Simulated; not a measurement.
System: interstitial Li in zinc-blende ZnSe (charge state +1). The step: a direct jump of one Li atom; the atom moves 2.48 Å along (0.25, 0.25, -0.25) of the unit cell; the moving atom starts with neighbours 3 Se at 2.49, Se at 2.52; 3 Zn at 2.94, 3 Zn at 2.95 Å and ends with 5 Se at 2.83, Se at 2.84; 3 Zn at 2.65, Zn at 2.66 Å. A PBE band (plane-wave PAW, one k-point at (0.250, 0.250, 0.250), 64 host sites, 13 SCF runs with any check of the saddle's order, static, no finite-size correction) gives a forward barrier of 0.42 eV. The saddle point's order was not checked, and it lies on a symmetry element of the cell, where a band can be held. The charge state is imposed; whether it is stable for some Fermi level was not computed. Sites that were not tried may lie lower.

Single points at the band's start and saddle point can refine it. Rough cost of one point, in units of the band's mean SCF on the same machine:

```tsv
Level	Cost of one point
PBE, a 2×2×2 k-point mesh shifted by half a step	about 4
r2SCAN at 500 eV, one k-point at (0.250, 0.250, 0.250)	about 2
```

Question: Which of these move the barrier by more than 0.1 eV, and how far does each move it?

Answer: Not one does. PBE, a 2×2×2 k-point mesh shifted by half a step: -0.01 eV; r2SCAN at 500 eV, one k-point at (0.250, 0.250, 0.250): +0.04 eV. Each functional is compared with PBE at the same k-points.

The program is a code for electronic structure.
